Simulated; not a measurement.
```yaml
crystal:
  lattice:
    - [5.93247, 0.01916, 5.93113]
    - [0.00067, 5.95127, 5.94963]
    - [-5.93181, 0.01850, 5.93047]
  atoms:
    - { symbol: Ru, position: [0.99246, 0.50923, 0.99820] }
    - { symbol: Ru, position: [0.50050, 0.49971, 0.49972] }
    - { symbol: Ru, position: [0.99659, 0.50137, 0.49392] }
    - { symbol: Ru, position: [0.50043, 0.49994, 0.99988] }
    - { symbol: Ru, position: [0.50628, 0.99188, 0.00370] }
    - { symbol: Ru, position: [0.99651, 0.99857, 0.50349] }
    - { symbol: Ru, position: [0.00039, 0.00028, 0.99940] }
    - { symbol: Ru, position: [0.50578, 0.99850, 0.50354] }
    - { symbol: Se, position: [0.57213, 0.11887, 0.19053] }
    - { symbol: Se, position: [0.07046, 0.11941, 0.68984] }
    - { symbol: Se, position: [0.92881, 0.87961, 0.30991] }
    - { symbol: Se, position: [0.43266, 0.87777, 0.81133] }
    - { symbol: S, position: [0.80865, 0.88238, 0.69073] }
    - { symbol: Se, position: [0.30974, 0.88153, 0.19140] }
    - { symbol: Se, position: [0.69383, 0.11274, 0.80830] }
    - { symbol: Se, position: [0.18880, 0.12194, 0.31160] }
    - { symbol: Se, position: [0.31044, 0.38054, 0.42870] }
    - { symbol: Se, position: [0.80921, 0.38118, 0.92876] }
    - { symbol: Se, position: [0.18853, 0.62169, 0.06933] }
    - { symbol: Se, position: [0.69018, 0.62080, 0.56936] }
    - { symbol: Se, position: [0.30892, 0.61719, 0.69131] }
    - { symbol: S, position: [0.80873, 0.61962, 0.18966] }
    - { symbol: Se, position: [0.18819, 0.38026, 0.80959] }
    - { symbol: Se, position: [0.69177, 0.38497, 0.30778] }
```

The numbers are results of r2SCAN (plane waves to 500 eV, PAW), not measurements. Scalar-relativistic, without spin–orbit coupling; the runs are not spin-polarised. Its k-point mesh 4×4×4, Fermi–Dirac width 0.01 eV.

### Question
The cell above is the relaxed one. Work out from it the composition and order of the alloy, its volume per atom and its Ru–Se and Ru–S bond lengths.

### Answer
A 24-atom cell of Ru(S,Se)2 started in the pyrite structure, site fractions S 0.125, Se 0.875, short-range order -0.14 among the nearest mixed sites of the first mixed sublattice (0 is random, a negative value favours unlike neighbours), space group P1 at the end.
```
Quantity                                                                                          Value
---------------------------------------------------------  --------------------------------------------
volume per atom                                                                                17.39 Å³
Ru–Se bonds (within 1.22 times the sum of covalent radii)  2.478 Å on average, from 2.461 to 2.523 (42)
Ru–S bonds (within 1.22 times the sum of covalent radii)    2.423 Å on average, from 2.410 to 2.432 (6)
```
